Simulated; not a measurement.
For Y2C (R-3m, No. 166), held non-magnetic at both levels (no spin polarisation, though the electride is close to ferromagnetism), PBE (plane waves, PAW) gives:

| Item | Value |
|---|---|
| lattice parameter a | 3.608 Å |
| c axis length | 18.413 Å |

Task: What does r²SCAN (PAW) give for the same quantities?

Result: 
- lattice constant a: 3.618 Å (goes up by 0.3 %)
- lattice parameter c: 18.391 Å (falls by 0.1 %)

Changes are worked out from the printed values.

Unless a cell is named, each level is at its own relaxed cell (PBE 23.07, r²SCAN 23.17 Å³/atom).

The program's density-functional and Hartree–Fock values are scalar-relativistic unless marked +SOC, with PAW data made under PBE.
